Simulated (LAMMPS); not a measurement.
Symmetric tilt boundaries about [001] in Si (diamond structure) at 0 K, each the lowest of many starting structures.

Model: classical force field (static), pair style tersoff, file Si.tersoff, run in LAMMPS.

| rotation (°) | energy | Σ | excess volume | plane |
|---|---|---|---|---|
| 14.3 | 0.341 J/m² | 65 | -0.09 Å | (810) |
| 28.1 | 0.324 J/m² | 17 | 0.00 Å | (410) |
| 31.9 | 0.477 J/m² | 53 | -0.09 Å | (720) |
| 36.9 | 0.264 J/m² | 5 | 0.11 Å | (310) |
| 53.1 | 0.275 J/m² | 5 | 0.05 Å | (210) |
| 67.4 | 0.264 J/m² | 13 | -0.06 Å | (320) |

Caution (rows 14.3; 28.1; 31.9; 36.9): the lowest energy was reached by under three starts, so a lower structure may have been missed.
